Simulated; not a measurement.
Start of a relaxation of monoclinic ZrO2 with Ti, 48 sites, prepared with a machine-learned potential:

```
CELL_PARAMETERS angstrom
     10.37868     0.00000     0.00000
      0.00000    10.48354     0.00000
     -0.90354     0.00000     5.30241
ATOMIC_POSITIONS crystal
  Ti 0.12529 0.22855 0.70170
  Zr 0.14004 0.72848 0.70864
  Zr 0.63783 0.22870 0.70766
  Zr 0.63688 0.72886 0.70815
  Zr 0.35736 0.26876 0.29158
  Zr 0.36161 0.77053 0.29213
  Zr 0.86201 0.27149 0.29087
  Zr 0.86257 0.77148 0.28890
  Zr 0.35742 0.47369 0.78691
  Zr 0.35954 0.98201 0.79680
  Zr 0.86178 0.47946 0.78961
  Zr 0.86422 0.98054 0.79044
  Zr 0.14140 0.02364 0.21967
  Zr 0.13839 0.51904 0.20660
  Zr 0.63852 0.02091 0.20868
  Zr 0.63561 0.52008 0.20373
  O  0.04058 0.09742 0.84837
  O  0.03290 0.58559 0.84247
  O  0.53467 0.08444 0.84692
  O  0.53250 0.58268 0.84388
  O  0.46240 0.41308 0.15058
  O  0.46840 0.91250 0.15318
  O  0.96463 0.41624 0.15214
  O  0.96779 0.91869 0.14772
  O  0.46699 0.33489 0.65009
  O  0.46587 0.83518 0.65445
  O  0.97283 0.33370 0.65449
  O  0.96963 0.83948 0.64781
  O  0.03533 0.16770 0.35866
  O  0.03476 0.66648 0.34239
  O  0.53399 0.16401 0.34794
  O  0.53365 0.66449 0.34485
  O  0.21891 0.35942 0.96146
  O  0.22387 0.86986 0.98146
  O  0.72466 0.37155 0.97666
  O  0.72802 0.87265 0.97539
  O  0.28287 0.11888 0.04748
  O  0.27477 0.62460 0.02039
  O  0.77712 0.12872 0.02242
  O  0.77444 0.62792 0.01964
  O  0.26668 0.12930 0.54589
  O  0.27475 0.62188 0.52070
  O  0.77719 0.12260 0.52265
  O  0.77539 0.62270 0.51892
  O  0.22264 0.37896 0.47129
  O  0.22679 0.88136 0.48125
  O  0.72780 0.37827 0.47806
  O  0.72670 0.87856 0.47830
```

Method: PBE (plane waves to 420 eV, PAW). No spin–orbit coupling; the runs are not spin-polarised. Its k-point mesh 2×2×4, Fermi–Dirac width 0.01 eV.

Held fixed: nothing of the cell; free forces relaxed under 0.03 eV/Å.

What does it relax into, and how much energy is released?

The energy falls by 0.093 eV, and the end has space group P1.

```
CELL_PARAMETERS angstrom
     10.34899    -0.02973     0.01327
     -0.03003    10.43433    -0.03792
     -0.89418    -0.01659     5.30552
ATOMIC_POSITIONS crystal
  Ti 0.12315 0.22732 0.70262
  Zr 0.13889 0.72774 0.71084
  Zr 0.63707 0.22755 0.70955
  Zr 0.63537 0.72766 0.70923
  Zr 0.35998 0.26980 0.28947
  Zr 0.36268 0.77120 0.29130
  Zr 0.86233 0.27264 0.28785
  Zr 0.86351 0.77320 0.28716
  Zr 0.35754 0.47307 0.78354
  Zr 0.35971 0.98093 0.79760
  Zr 0.86096 0.47970 0.78733
  Zr 0.86333 0.97950 0.78805
  Zr 0.14175 0.02416 0.22462
  Zr 0.13735 0.52100 0.20801
  Zr 0.63847 0.02135 0.21073
  Zr 0.63566 0.52086 0.20578
  O  0.03866 0.09995 0.85347
  O  0.03068 0.58872 0.84751
  O  0.53242 0.08844 0.85547
  O  0.53055 0.58647 0.85062
  O  0.46441 0.40971 0.14271
  O  0.47116 0.90821 0.14655
  O  0.96613 0.41316 0.14427
  O  0.96958 0.91581 0.14264
  O  0.46904 0.33804 0.64414
  O  0.46798 0.83915 0.64765
  O  0.97357 0.33755 0.64780
  O  0.97150 0.84298 0.64337
  O  0.03315 0.16551 0.36138
  O  0.03262 0.66332 0.34822
  O  0.53287 0.16005 0.35570
  O  0.53116 0.66056 0.35161
  O  0.22013 0.35795 0.95444
  O  0.22524 0.86859 0.98022
  O  0.72436 0.37197 0.97322
  O  0.72813 0.87225 0.97236
  O  0.28402 0.11624 0.05680
  O  0.27419 0.62356 0.02377
  O  0.77667 0.12853 0.02472
  O  0.77419 0.62805 0.02238
  O  0.26563 0.12879 0.55114
  O  0.27398 0.62323 0.52518
  O  0.77679 0.12266 0.52602
  O  0.77439 0.62284 0.52221
  O  0.22587 0.38116 0.46240
  O  0.22748 0.88138 0.47941
  O  0.72813 0.37855 0.47438
  O  0.72755 0.87892 0.47457
```
